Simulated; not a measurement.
**A computed series for La2O3: pressure series**

Start from La2O3 (space group P-3m1, No. 164).

```
La2O3
1.0
    3.90611     0.00000     0.00000
   -1.95305     3.38279     0.00000
    0.00000     0.00000     6.03995
La O
2 3
Direct
  0.33333   0.66667   0.24536
  0.66667   0.33333   0.75464
  0.00000   0.00000   0.00000
  0.33333   0.66667   0.64601
  0.66667   0.33333   0.35399
```

Cell and atoms are relaxed at each pressure.

Calculations: DFT with PBEsol, PAW potentials and a 420 eV plane-wave cutoff, without spin-orbit coupling.

| pressure (GPa) | volume per atom (Å³/atom) |
|---|---|
| -2 | 16.246 |
| -1 | 16.101 |
| 0 | 15.962 |
| 3 | 15.575 |
| 7 | 15.116 |
| 15 | ? |
| 50 | 12.363 |
| 75 | 11.531 |
| 100 | 10.903 |

### Question
Fit the third-order Birch–Murnaghan form P(V) = (3B₀/2)[(V₀/V)^(7/3) − (V₀/V)^(5/3)]·[1 + (3/4)(B₀′ − 4)((V₀/V)^(2/3) − 1)] (squares taken in P) to the rows shown and predict the withheld row.

### Answer
Least squares on the printed values gives V₀ = 15.965 Å³/atom, B₀ = 110 GPa, B₀′ = 4.5; this predicts 14.340 Å³/atom, and the run gives 14.349 Å³/atom, 0.009 higher.

Load acts through the strain it causes; cell and atoms are relaxed under it. No phonon test of stability was made. Competing high-pressure phases were not computed.
